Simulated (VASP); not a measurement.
**GaAs: transverse stress against strain**

GaAs (zinc blende, F-43m, 22.018 Å³/atom and stress up to 0.20 GPa in the relaxed cell, cube axes along x, y and z) under an equal strain ε along x and y, with z held. LDA in VASP (plane waves, PAW), 480 eV, 10×10×10 Γ-centred mesh, Gaussian smearing 0.05 eV; ions are relaxed, or left where forces stay under 0.02 eV/Å, within the symmetry of each cell. Stress is positive for a compressed cell.

Here s stands for strain and y for stress zz.

```
strain (%)  stress zz (GPa)
----------  ---------------
-3.00                     ?
-1.50                  1.97
-1.00                  1.34
-0.50                  0.75
0.00                   0.20
0.50                  -0.33
1.00                  -0.82
1.50                  -1.29
```

Taking a straight line for y over the 7 complete rows: Means: s 0, y 0.260. About the means, the sum of products is -7.5900 and the sum of squares of s is 7.0000; the slope is their ratio. Least squares gives y = 0.260 - 1.0843·s. Residuals (row less fit): 0.084, -0.004, -0.052, -0.060, -0.048, 0.004, 0.076; standard error 0.066 (degrees of freedom: 5). The slope gives the elastic constant 2C12 = 108 ± 2 GPa (± standard error of the fit, which holds the terms cut off).

Q: What does the fit predict for y at s = -3.00, and how far is the calculated value from it?

A: y = 0.260 - 1.0843 × (-3.0) = 3.513 GPa. The calculation gives 4.07 GPa, 0.557 GPa above the prediction (10.4 % of the range of y in the table). The row lies outside the fitted rows, so this is an extrapolation. From the scatter of the fitted rows alone, a prediction at this place has a standard error of 0.102 GPa, so the miss is 5.5 times that.

A polynomial of degree 2 through the 12 other runs of the series gives 4.04 there, so most of the miss is curvature that the fit leaves out. Rows are the converged runs of the series near zero and its far end, less any whose ions stayed unrelaxed beside relaxed ones; series whose fitted rows scatter by over a few per cent of the range, as at a crossing or softening among them, aren't shown in this form. Most that stay on the fit to the last digits aren't either.
